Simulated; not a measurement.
## Se on the C site (Se_C) (4H silicon carbide host)

These are PBE, PAW (plane waves to 420 eV) values and carry that method's errors. The supercell holds 96 host sites (3×2×1 repeats of the orthorhombic cell), with a 2×2×2 shifted k-point sampling for the final energies. Site at the start: the C(k) site. Energies of charged states are corrected for periodic images (point charge plus alignment at distant sites). Dielectric constants: PBE linear response of the host. Host gap at this level: 2.23 eV. A cell of this size leaves errors of a few tenths of an eV. Levels are measured in PBE's own, too narrow, gap. Spin–orbit coupling is left out. Each state is the lowest found from its start.

```tsv
charge	moment (μB)	largest move off a lattice site (Å)	image correction with alignment (eV)
+2	not spin-polarised	0.43	1.12
+1*	1.0	0.39	–
0*	not spin-polarised	0.46	–
−1*	quenched	0.46	–
```

* At this level the carrier isn't localised at the defect: at charge +1 electrons occupy the conduction band; at charge 0 electrons occupy the conduction band; at charge −1 electrons occupy the conduction band. Such a state is shallow or no state of the defect, and this cell gives it no level.

Starting moments that weren't kept: charge −1 began with 1 μB and ended with 0.0.

Only the C(k) site was run, from a single start at each charge.

Flagged in the runs: a doubtful potential alignment, a host whose relaxation on this sampling wasn't shown to rest, a strain field that reaches the edge of the cell.
